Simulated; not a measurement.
**Pressure series in IrGe4**

The reference is IrGe4 (space group P3_121, No. 152; a = 6.199 Å, c = 7.791 Å; a cell from a computed database, its experimental status unchecked).

Cell and atoms are relaxed at each pressure.

The values are results of PBEsol/PAW, no spin-orbit coupling, not measurements.

```csv
P (GPa),V (Å³/atom)
-2.01,17.583
-1.01,17.431
0.30,17.245
0.70,17.191
1.50,17.085
3.00,16.894
5.00,16.659
7.50,16.389
10.00,16.141
```

A third-order Birch–Murnaghan fit to these points gives V₀ = 17.29 Å³/atom, B₀ = 124 GPa and B₀′ = 4.8. At pressure 10 GPa the volume is 93.4 % of V₀.

Load acts through the strain it causes; cell and atoms are relaxed under it. Stability against distortions was not tested. Competing high-pressure phases were not computed. The final runs are not spin-polarised. An odd electron count without spin: IrGe4.
